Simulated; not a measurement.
## Point defect Al interstitial in Al3Sc (Pm-3m)

Computed with PBE, PAW (plane waves to 420 eV). Set-up: 32-site cell; 5×5×5 Γ-centred k-points; start: void with 6Al nearest; energies good to tenths of an eV; the relaxation kept the symmetry of the starting site; relaxed from one start, so a lower configuration may exist.

Neighbours after relaxation, in Å: of the Al atom: Al 2.54, Al 2.54, Al 2.54, Al 2.54, Al 2.54, Al 2.54.

Formation energies E_f are those of the neutral cell. Chemical conditions: Al-rich (Δμ(Al) = 0.00 eV; only phases computed here count, gases as isolated molecules at 0 K); Sc-rich (Δμ(Al) = -0.36 eV, bounded by ScAl2 (Fd-3m); only phases computed here count, gases as isolated molecules at 0 K). Reference phases: Al: fcc Al.

The name describes the start; the neighbours show where the added atom ended.

| charge | moment (μB) | point group | largest move off a lattice site (Å) | E_f, Al-rich (eV) | E_f, Sc-rich (eV) |
|---|---|---|---|---|---|
| 0 | not spin-polarised | Oh | 0.49 | 2.66 | 3.02 |

Point groups are those of the whole cell at tolerances of 0.03 and 0.1 Å ("near" where only the looser one holds); none is given for unsettled states.
